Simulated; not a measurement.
Thickness series in As

Take As in the A7 type structure (space group R-3m, No. 166; a = 3.745 Å, c = 9.754 Å (hexagonal axes); layered) as the base.

Free-standing slabs (2 atom(s) a layer) normal to the stacking axis with 15 Å of vacuum; in-plane cell relaxed.

Levels (PAW): PBEsol-D3(BJ) (420 eV, scalar-relativistic without spin-orbit coupling); r2SCAN (500 eV, spin-orbit coupling left out).

Band gaps by level, all at the geometries relaxed with PBEsol-D3(BJ):

| case | PBEsol-D3(BJ) | r2SCAN |
|---|---|---|
| base | zero | zero |
| 1 layer | 1.40 eV | 1.76 eV |
| 2 layers | zero | 0.14 eV |
| 3 layers | zero | zero |

Single points use the geometry relaxed with PBEsol-D3(BJ). Stability against distortions was not tested. The zero or small gap of As can change with the level of theory.
